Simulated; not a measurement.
rock-salt TiN (1 1 0) on zinc-blende InAs (1 1 0) (film strained to the substrate, faces as cut)

A periodic stack without vacuum, rock-salt TiN (1 1 0) on zinc-blende InAs (1 1 0) (film strained to the substrate, faces as cut): substrate slab As6In6, film N12Ti12, surface cells [[0, -1], [1, -1]] and [[1, 0], [1, 2]], film strained by +3.0 and +3.0 %, faces AsIn/AsIn and NTi/NTi as cut (like faces can put a slab off its formula).

The start was prepared with a machine-learned potential, and the result is one local minimum, with the in-plane cell held and forces under 0.04 eV/Å; the film can end far from its bulk form.

Method: PBE (plane waves to 420 eV, PAW). Scalar-relativistic, without spin–orbit coupling; the runs are not spin-polarised; PBE gaps are too small against experiment. Its k-point mesh 9×5×1, Fermi–Dirac width 0.05 eV.

- interface area = 27.1 Å²
- period = 22.63 Å
- gaps between the outermost planes at the two interfaces = 2.16 and 2.16 Å
- As–Ti contacts across the interfaces within 1.22 times the sum of covalent radii = 4, mean 2.73 Å
- In–Ti contacts across the interfaces within 1.22 times the sum of covalent radii = 4, mean 3.23 Å
- In–N contacts across the interfaces within 1.22 times the sum of covalent radii = 2, mean 2.27 Å

```xyz
36
Lattice="4.3701 0.0010 0.2038 4.3708 6.1865 0.1365 -1.1107 -1.2869 22.6179" Properties=species:S:1:pos:R:3 pbc="T T T"
As     3.8654     0.8968     1.1868
As     5.9391     4.1769     3.3866
As     3.6407     1.1215     5.6148
As     5.7171     4.2378     7.7838
As     3.4189     1.1561    10.0132
As     5.4929     4.1084    12.2172
In     3.7458    -0.4803     3.4834
In     6.0472     2.4292     1.3613
In     3.5269    -0.4017     7.8245
In     5.8307     2.6666     5.6085
In     3.3115    -0.5486    12.0747
In     5.6120     2.6830     9.9499
N      3.1993     2.7988    14.3769
N      3.2032    -0.2718    14.3192
N      0.9517     1.2526    15.6133
N      5.3217     4.3490    15.8032
N      3.0658    -0.2611    17.2454
N      3.0652     2.8299    17.2342
N      5.1823     4.3933    18.7642
N      0.8121     1.2965    18.5880
N      2.9256     2.8530    20.2020
N      2.9262    -0.2320    20.2157
N      0.6744     1.3626    21.5228
N      5.0490     4.4295    21.6108
Ti     3.1401     1.2987    15.6510
Ti     3.1382     4.3391    15.6640
Ti     5.3831     2.8390    14.4947
Ti     1.0134    -0.3410    14.3321
Ti     2.9960     4.3960    18.6961
Ti     2.9963     1.2809    18.7167
Ti     0.8817    -0.2811    17.1254
Ti     5.2522     2.8234    17.2924
Ti     2.8649     1.2932    21.5161
Ti     2.8644     4.4728    21.4910
Ti     5.1078     2.9101    20.3647
Ti     0.7395    -0.2417    20.1534
```
